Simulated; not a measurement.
Model: Si(100) surface of dimers buckled in the p(2x2) pattern, one row of 4 dimers, 5 layers, bottom layer H-capped and fixed; cell 7.7 x 15.3 Å; F adsorbed with H on the dimer's other atom; 24 atoms held; the lower dihydride is canted and the layers over it are shifted sideways by a few tenths of an Å, alike in all states. The numbers are results of PBE-D3(BJ) (plane waves to 420 eV, PAW), not measurements. k mesh 2 x 1 x 1. The slab states were run without spin polarisation; the step leaves a dangling bond on each of two dimers, and an open-shell state, which was not tried, could lie lower there. A thicker slab, a larger cell or a denser mesh can move such energies by a tenth of an eV or more. Each barrier is the saddle point's height over the relaxed start (climbing-image NEB, finished by a saddle search where needed); no vibrational corrections are included. The saddle order is not shown. The relaxed ends are local minima reached from one prepared geometry each.

Elementary step: F moves from one Si to another (interdimer, along the row). Bonds to break: Si(30)-F(56). Bonds to form or keep: Si(31)-F(56).

Relaxed start, atoms near the reaction:

| atom | x (Å) | y (Å) | z (Å) |
|---|---|---|---|
| Si(2) | 3.796 | 15.979 | 7.179 |
| Si(3) | 4.225 | 4.490 | 7.888 |
| Si(5) | 1.052 | 6.439 | 6.383 |
| Si(7) | 4.688 | 6.323 | 6.424 |
| Si(9) | 2.910 | 6.304 | 4.900 |
| Si(11) | 6.695 | 6.365 | 5.145 |
| Si(28) | 1.723 | 8.319 | 7.630 |
| Si(29) | 2.001 | 12.176 | 7.177 |
| Si(30) | 4.132 | 8.314 | 7.569 |
| Si(31) | 4.227 | 12.132 | 7.882 |
| Si(32) | 1.053 | 10.189 | 6.369 |
| Si(33) | 1.072 | 14.189 | 6.434 |
| Si(34) | 4.683 | 10.299 | 6.418 |
| Si(35) | 4.697 | 13.950 | 6.415 |
| Si(36) | 2.905 | 10.099 | 4.892 |
| Si(37) | 2.883 | 13.947 | 4.892 |
| Si(38) | 6.688 | 10.220 | 5.144 |
| Si(39) | 6.723 | 14.044 | 5.163 |
| F(56) | 4.716 | 8.294 | 9.093 |
| H(57) | 1.171 | 8.304 | 9.024 |

Problem. Predict the barrier and the reaction energy of this step.

Solution. Barrier 1.99 eV forward and 1.63 eV back, reaction energy +0.36 eV.

Problem. How long are the bonds that change, at the top of the path?

Solution. 
```
pair          start (Å)  top (Å)  end (Å)
------------  ---------  -------  -------
Si(30)-F(56)       1.63     2.12     4.33
Si(31)-F(56)       4.05     2.07     1.63
```
